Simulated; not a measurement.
Reference: GaP (F-43m), r2SCAN with spin-orbit coupling, rigid bands (plane waves, PAW); axes and stresses refer to this cell.

```
GaP
1.0
    0.00000     2.71923     2.71923
    2.71923     0.00000     2.71923
    2.71923     2.71923     0.00000
Ga P
1 1
Direct
  0.00000   0.00000   0.00000
  0.25000   0.25000   0.25000
```

Seebeck coefficient, n-type 1e19 cm⁻³: -328 μV/K
Seebeck coefficient, p-type 1e19 cm⁻³: 318 μV/K
band gap: 1.81 eV

Problem. Change: biaxial stress in (111) of 4.2 GPa (compression positive). What happens to Seebeck coefficient, n-type 1e19 cm⁻³, Seebeck coefficient, p-type 1e19 cm⁻³, band gap?

Solution. Seebeck coefficient, n-type 1e19 cm⁻³ increases in size to -349 μV/K; Seebeck coefficient, p-type 1e19 cm⁻³ decreases to 277 μV/K; band gap drops to 1.60 eV.

Problem. Change: hydrostatic pressure of 1.4 GPa (compression positive). What happens to Seebeck coefficient, n-type 1e19 cm⁻³, Seebeck coefficient, p-type 1e19 cm⁻³, band gap?

Solution. Seebeck coefficient, n-type 1e19 cm⁻³ moves little, to -328 μV/K; Seebeck coefficient, p-type 1e19 cm⁻³ moves little, to 316 μV/K; band gap moves little, to 1.78 eV.

Problem. Change: hydrostatic pressure of 8.4 GPa (compression positive). What happens to Seebeck coefficient, n-type 1e19 cm⁻³, Seebeck coefficient, p-type 1e19 cm⁻³, band gap?

Solution. Seebeck coefficient, n-type 1e19 cm⁻³ moves little, to -330 μV/K; Seebeck coefficient, p-type 1e19 cm⁻³ moves little, to 310 μV/K; band gap drops to 1.65 eV.

Problem. Change: uniaxial stress along [001] of -1.4 GPa (compression positive). What happens to Seebeck coefficient, n-type 1e19 cm⁻³, Seebeck coefficient, p-type 1e19 cm⁻³, band gap?

Solution. Seebeck coefficient, n-type 1e19 cm⁻³ decreases in size to -292 μV/K; Seebeck coefficient, p-type 1e19 cm⁻³ decreases to 288 μV/K; band gap falls to 1.73 eV.

Problem. Change: uniaxial stress along [001] of 7 GPa (compression positive). What happens to Seebeck coefficient, n-type 1e19 cm⁻³, Seebeck coefficient, p-type 1e19 cm⁻³, band gap?

Solution. Seebeck coefficient, n-type 1e19 cm⁻³ decreases in size to -225 μV/K; Seebeck coefficient, p-type 1e19 cm⁻³ decreases to 154 μV/K; band gap decreases to 0.63 eV.

Problem. Change: uniaxial stress along [110] of -7 GPa (compression positive). What happens to Seebeck coefficient, n-type 1e19 cm⁻³, Seebeck coefficient, p-type 1e19 cm⁻³, band gap?

Solution. Seebeck coefficient, n-type 1e19 cm⁻³ falls in size to -256 μV/K; Seebeck coefficient, p-type 1e19 cm⁻³ drops to 238 μV/K; band gap drops to 1.11 eV.

Seebeck coefficients are for the stated density at 300 K, with one relaxation time for all states and whether or not that doping can be reached. Stresses and pressures are the targets of the relaxation.  The structure type is held under load, also where the real crystal would transform.
